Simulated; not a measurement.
Input:

```
NaF
1.0
    3.39338     0.00000     0.00000
    1.69669     2.93875     0.00000
    1.69669    -0.97958     2.67640
Na F
1 1
Direct
  0.00000   0.00000   0.00000
  0.00000   0.50000   0.50000
```

No spin polarisation.

The values are results of PBE/PAW, scalar-relativistic without spin-orbit coupling, not measurements. Settings: 12×12×12 k-points, 0.05 eV Fermi–Dirac smearing.

### Question
Estimate the band gap.

### Answer
5.89 eV.

### Question
What is the computed space group?

### Answer
R-3m (No. 166).

The cells carry an imposed strain or load. No phonon test of stability was made. The cell was made from NaF in the rock salt structure (space group Fm-3m, No. 225) by this change: biaxial strain +2.08 %, plane normal [111], relaxed out of plane.
